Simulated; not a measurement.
The reference is PbO2 in the rutile structure (space group P4_2/mnm, No. 136; a = 5.082 Å, c = 3.444 Å). Axes: x, y, z lie along a, b, c of the conventional cell.

Method: PBE, no SOC.

Strains are applied to the cell and any free atomic positions relax; under biaxial strain the out-of-plane vector relaxes too.

One change was made to it. Results:

| quantity | base | after |
|---|---|---|
| pressure (mean of the normal stresses, compression positive) | 0.0 GPa | -0.5 GPa |
| volume per atom | 14.82 Å³ | 14.93 Å³ |
| band gap | zero | zero |

Task: What was done to the base?
A) biaxial strain +3.00 %, plane normal [001], relaxed out of plane
B) biaxial strain +0.60 %, plane normal [001], relaxed out of plane
C) biaxial strain +1.80 %, plane normal [001], relaxed out of plane

Result: B, biaxial strain +0.60 %, plane normal [001], relaxed out of plane. For comparison, the pressure in the other runs: biaxial strain +1.80 %, plane normal [001], relaxed out of plane gives -1.5 GPa; biaxial strain +3.00 %, plane normal [001], relaxed out of plane gives -2.4 GPa.

With Pb present, leaving out spin-orbit coupling can change the band edges. No phonon test of stability was made. The final runs are not spin-polarised. The zero or small gap of PbO2 can change with the level of theory.
